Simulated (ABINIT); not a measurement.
## ABINIT run on Li3Ni (I4/mmm, 4 atoms in the cell): self-consistent single point

Method of the run: PBEsol, norm-conserving pseudopotentials (PseudoDojo nc-sr-04 PBEsol standard) (plane waves; ABINIT).

Input:

```
# Li3Ni, PseudoDojo nc-sr-04 PBEsol standard
pp_dirpath "./"
pseudos "Li.upf, Ni.upf"
acell 3*1.0
rprim
        -3.5997581921    3.5997581921    7.1581975224
         3.5997581921   -3.5997581921    7.1581975224
         3.5997581921    3.5997581921   -7.1581975224
natom 4
ntypat 2
znucl 3 28
typat 1 1 1 2
xred
         0.7500000000    0.2500000000    0.5000000000
         0.2500000000    0.7500000000    0.5000000000
         0.5000000000    0.5000000000    0.0000000000
         0.0000000000    0.0000000000    0.0000000000
ecut 98 Ry
occopt 3
tsmear 0.136 eV
nband 19
kptopt 1
ngkpt 12 12 12
nshiftk 1
shiftk 0 0 0
nstep 100
toldfe 1.0e-09
prtwf 0
prtden 0
enunit 2
```

Log, with long lists cut:

```
 Symmetries : space group I4/m m m (#139); Bravais tI (body-center tetrag.)

 -outvars: echo values of preprocessed input variables --------
            acell      1.0000000000E+00  1.0000000000E+00  1.0000000000E+00 Bohr
             ecut      4.90000000E+01 Hartree
           enunit           2
              ixc     -116133
         kptrlatt       12    0    0      0   12    0      0    0   12
          kptrlen      8.63941966E+01
            natom           4
            nband          19
            ngfft          60      60      60
             nkpt         163
            nstep         100
             nsym          16
           ntypat           2
           occopt           3
            rprim     -3.5997581921E+00  3.5997581921E+00  7.1581975224E+00
                       3.5997581921E+00 -3.5997581921E+00  7.1581975224E+00
                       3.5997581921E+00  3.5997581921E+00 -7.1581975224E+00
          spgroup         139
           toldfe      1.00000000E-09 Hartree
           tsmear      4.99790825E-03 Hartree
            typat      1  1  1  2
             xred      7.5000000000E-01  2.5000000000E-01  5.0000000000E-01
                       2.5000000000E-01  7.5000000000E-01  5.0000000000E-01
                       5.0000000000E-01  5.0000000000E-01  0.0000000000E+00
                       0.0000000000E+00  0.0000000000E+00  0.0000000000E+00
            znucl        3.00000   28.00000

== DATASET  1 ==================================================================

 Real(R)+Recip(G) space primitive vectors, cartesian coordinates (Bohr,Bohr^-1):
 R(1)= -3.5997582  3.5997582  7.1581975  G(1)=  0.0000000  0.1388982  0.0698500
 R(2)=  3.5997582 -3.5997582  7.1581975  G(2)=  0.1388982  0.0000000  0.0698500
 R(3)=  3.5997582  3.5997582 -7.1581975  G(3)=  0.1388982  0.1388982  0.0000000
 Unit cell volume ucvol=  3.7103111E+02 bohr^3
 Angles (23,13,12)=  1.31613601E+02  1.31613601E+02  7.08399905E+01 degrees

 getcut: wavevector=  0.0000  0.0000  0.0000  ngfft=  60  60  60
         ecut(hartree)=     49.000   => boxcut(ratio)=   2.16775

12 -116133 1 -1 1944                          pspcod,pspxc,lmax,lloc,mmax
     nproj     2     2     0

12 -116133 2 -1 1356                          pspcod,pspxc,lmax,lloc,mmax
     nproj     2     2     2

   7.39734782E+02                                ecore*ucvol(ha*bohr**3)

_setup2: Arith. and geom. avg. npw (full set) are    6078.472    6078.465

--- !BeginCycle
solver: {iscf: 7, nstep: 100, nline: 4, wfoptalg: 0, }
tolerances: {toldfe: 1.00E-09, }
...

     iter   Etot(hartree)      deltaE(h)  residm     vres2
 ETOT  1  -188.10752477706    -1.881E+02 3.380E-01 3.179E+03
 ETOT  2  -186.98612167629     1.121E+00 1.541E-01 2.584E+04
 ETOT  3  -188.43302112868    -1.447E+00 1.931E-02 8.380E+03
 ETOT  4  -188.59681790554    -1.638E-01 4.241E-02 6.068E+03
 ETOT  5  -188.81150873925    -2.147E-01 6.349E-03 3.322E+03
 ETOT  6  -188.94646088449    -1.350E-01 2.843E-03 1.679E+03
   [... 9 lines left out ...]
 ETOT 16  -189.09405763008    -9.676E-07 6.352E-05 1.382E-03
 ETOT 17  -189.09405772821    -9.813E-08 4.411E-05 1.716E-04
 ETOT 18  -189.09405774297    -1.476E-08 5.041E-05 1.428E-07
 ETOT 19  -189.09405774297     2.586E-12 3.545E-05 9.381E-09
 ETOT 20  -189.09405774298    -1.472E-11 3.636E-05 1.744E-10

 At SCF step   20, etot is converged :
  for the second time, diff in etot=  1.472E-11 < toldfe=  1.000E-09

 Cartesian components of stress tensor (hartree/bohr^3)
  sigma(1 1)=  1.70280236E-05  sigma(3 2)=  0.00000000E+00
  sigma(2 2)=  1.70280236E-05  sigma(3 1)=  0.00000000E+00
  sigma(3 3)=  3.94711756E-05  sigma(2 1)=  0.00000000E+00

 ----iterations are completed or convergence reached----

 reduced coordinates (array xred) for    4 atoms
       0.750000000000      0.250000000000      0.500000000000
       0.250000000000      0.750000000000      0.500000000000
       0.500000000000      0.500000000000      0.000000000000
       0.000000000000      0.000000000000      0.000000000000
 cartesian forces (eV/Angstrom) at end:
    1     -0.00000000000000    -0.00000000000000    -0.00000000000000
    2     -0.00000000000000    -0.00000000000000    -0.00000000000000
    3      0.00000000000000     0.00000000000000    -0.00000000000000
    4      0.00000000000000     0.00000000000000    -0.00000000000000
 frms,max,avg= 5.9761690E-30 9.8601757E-30   0.000E+00  0.000E+00  0.000E+00 e/A
 length scales=  1.000000000000  1.000000000000  1.000000000000 bohr
              =  0.529177208590  0.529177208590  0.529177208590 angstroms
 Fermi (or HOMO) energy (hartree) =   0.10519   Average Vxc (hartree)=  -0.33512
 Eigenvalues (hartree) for nkpt= 163  k points:
 kpt#   1, nband= 19, wtk=  0.00058, kpt=  0.0000  0.0000  0.0000 (reduced coord)
  -3.63851   -2.18816   -2.18816   -2.18805   -1.54869   -1.54578   -1.54571   -0.07108
   0.06094    0.06938    0.06969    0.06969    0.08064    0.19058    0.28858    0.28858
   0.30911    0.30911    0.32343
      occupation numbers for kpt#   1
   2.00000    2.00000    2.00000    2.00000    2.00000    2.00000    2.00000    2.00000
   1.99971    1.99845    1.99835    1.99835    1.98538    0.00000    0.00000    0.00000
   0.00000    0.00000    0.00000
 prteigrs : prtvol=0 or 1, do not print more k-points.

 Fermi (or HOMO) energy (eV) =   2.86225   Average Vxc (eV)=  -9.11917
 Eigenvalues (   eV  ) for nkpt= 163  k points:
 kpt#   1, nband= 19, wtk=  0.00058, kpt=  0.0000  0.0000  0.0000 (reduced coord)
 -99.00892  -59.54282  -59.54282  -59.53992  -42.14189  -42.06285  -42.06082   -1.93407
   1.65818    1.88786    1.89649    1.89649    2.19434    5.18607    7.85280    7.85280
   8.41119    8.41119    8.80110
 prteigrs : prtvol=0 or 1, do not print more k-points.

--- !EnergyTerms
comment             : Components of total free energy in Hartree
kinetic             :  9.48242452219615E+01
hartree             :  7.93513924645206E+01
xc                  : -2.61415958351427E+01
Ewald energy        : -8.51018896253679E+01
psp_core            :  1.99372710347037E+00
local_psp           : -2.13741111819337E+02
non_local_psp       : -4.02745349834346E+01
internal            : -1.89089767473330E+02
'-kT*entropy'       : -4.29026965238356E-03
total_energy        : -1.89094057742983E+02
total_energy_eV     : -5.14551099088930E+03
band_energy         : -2.89324367731543E+01
...

-Cartesian components of stress tensor (GPa)         [Pressure= -7.2108E-01 GPa]
- sigma(1 1)=  5.00981666E-01  sigma(3 2)=  0.00000000E+00
- sigma(2 2)=  5.00981666E-01  sigma(3 1)=  0.00000000E+00
- sigma(3 3)=  1.16128188E+00  sigma(2 1)=  0.00000000E+00

 Calculation completed.
```

The run converged in 20 iterations.

The starting cell comes from a database of computed structures (which also holds hypothetical and non-ambient phases and stackings), without a prior relaxation at this level. Spin polarisation is off.

Cost on one core of a shared machine: roughly 10 min.
